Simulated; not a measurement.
Start from Ca in the fcc (Cu type) structure (space group Fm-3m, No. 225; a = 5.5265 Å).

Structures relaxed with Kohn–Sham DFT with the PBE functional, run with PAW and 420 eV plane waves, without spin-orbit coupling.

Base:

Simulated powder pattern, Cu Kα, λ = 1.54184 Å (kinematic, ideal powder, no thermal factors, no anomalous dispersion; the 8 strongest lines at most, above 2 %, up to 2θ = 90°):

```json
[
 {"2θ (°)": "27.96", "I/Imax (%)": "100", "hkl": "(111)"},
 {"2θ (°)": "32.40", "I/Imax (%)": "50", "hkl": "(200)"},
 {"2θ (°)": "46.48", "I/Imax (%)": "33", "hkl": "(220)"},
 {"2θ (°)": "55.12", "I/Imax (%)": "38", "hkl": "(311)"},
 {"2θ (°)": "57.79", "I/Imax (%)": "11", "hkl": "(222)"},
 {"2θ (°)": "74.90", "I/Imax (%)": "14", "hkl": "(331)"},
 {"2θ (°)": "77.19", "I/Imax (%)": "13", "hkl": "(420)"},
 {"2θ (°)": "86.22", "I/Imax (%)": "9.4", "hkl": "(422)"}
]
```

Modification: a fraction x = 0.5 of the Ca sites is given to Mg, ordered in a cell of 4 atoms (starting symmetry P4/nmm) and fully relaxed.

Starting cell:

```
CELL_PARAMETERS angstrom
      0.00000    -2.53716    -2.53716
      0.00000    -2.53716     2.53716
    -10.14865     0.00000     0.00000
ATOMIC_POSITIONS crystal
  Ca 0.00000 0.00000 0.00000
  Mg 0.50000 0.50000 0.75000
  Mg 0.00000 0.00000 0.50000
  Ca 0.50000 0.50000 0.25000
```

### Question
Predict the new powder pattern.

### Answer

Simulated powder pattern, Cu Kα, λ = 1.54184 Å (kinematic, ideal powder, no thermal factors, no anomalous dispersion; the 8 strongest lines at most, above 2 %, up to 2θ = 90°):

```csv
2θ (°),d (Å),I/Imax (%),hkl
25.78,3.455,21,(101)
29.40,3.038,11,(003)
30.96,2.888,100,(102)
33.95,2.640,48,(110)
45.51,1.993,12,(113)
48.78,1.867,16,(200)
53.09,1.725,9.5,(114)
58.90,1.568,28,(212)
```

The indices refer to each structure's own conventional cell; one index is shown for lines that coincide. The space group is now P4/nmm (No. 129).

These are small ordered cells, not random alloys; other orderings at the same x differ. No phonon test of stability was made.
